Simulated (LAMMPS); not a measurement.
Symmetric tilt boundaries about [001] in Ni (fcc) at 0 K, each the lowest of many starting structures.

Model: machine-learned potential (static), pair style snap, file Ni_Zuo_JPCA2020.quadratic.snap, run in LAMMPS.

```
rotation (°)     energy   Σ  excess volume  plane
------------  ---------  --  -------------  -----
22.6          1.34 J/m²  13         0.21 Å  (510)
36.9          1.35 J/m²   5         0.28 Å  (310)
53.1          1.34 J/m²   5         0.32 Å  (210)
67.4          1.18 J/m²  13         0.25 Å  (320)
73.7          1.04 J/m²  25         0.21 Å  (430)
```
